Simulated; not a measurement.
Consider LiCl in the rock salt structure (space group Fm-3m, No. 225; a = 5.150 Å). Axes: x, y, z lie along the cube axes.

Method: plane-wave PAW DFT at the PBE level (unnamed code 420 eV), spin-orbit coupling left out.

Base values:

The smallest direct gap is 6.26 eV.

It is then changed as follows: a free-standing slab of 4 layers (8 atoms, 2 a layer) is cut normal to the z axis, with 15 Å of vacuum and the in-plane cell held at bulk.

### Question
Estimate the effect on the smallest direct gap.

### Answer
The smallest direct gap drops by 0.35 eV to 5.91 eV.

### Question
Estimate the effect on the gap character.

### Answer
The gap character comes out as indirect, X → Γ.

### Question
Estimate the effect on the excess energy per area of both faces.

### Answer
The excess energy per area of both faces (slab less bulk energy over the cell's area: twice a surface energy) amounts to 0.24 J/m².

Slab and bulk use different k-meshes, which limits the precision of the excess energy. Whether these cells are dynamically stable was not tested. k-point labels follow each cell's own Brillouin zone.
